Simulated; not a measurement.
Results of r²SCAN (PAW) for CsCl-type TiCo.

Numerical settings: plane-wave cutoff 600 eV, 22×22×22 k mesh, Fermi–Dirac smearing 0.031 eV (set by the program), no spin polarisation, scalar-relativistic PAW data made under PBE.

Computed at the level's own relaxed cell.

```
CELL_PARAMETERS angstrom
      2.95076     0.00000     0.00000
      0.00000     2.95076     0.00000
      0.00000     0.00000     2.95076
ATOMIC_POSITIONS crystal
  Ti 0.00000 0.00000 0.00000
  Co 0.50000 0.50000 0.50000
```

Give the elastic tensor (Voigt notation, GPa, ions relaxed, in the Cartesian axes of the cell as printed).


```
  220.9   179.6   179.6     0.0     0.0     0.0
  179.6   220.9   179.6     0.0     0.0     0.0
  179.6   179.6   220.9     0.0     0.0     0.0
    0.0     0.0     0.0    60.5     0.0     0.0
    0.0     0.0     0.0     0.0    60.5     0.0
    0.0     0.0     0.0     0.0     0.0    60.5
```

Computed values are for the static lattice. They come from a single k mesh and smearing width; in a metal the shear constants, here above all the small difference C11 − C12, can shift with both, so convergence is not shown.

The program is an electronic-structure code.
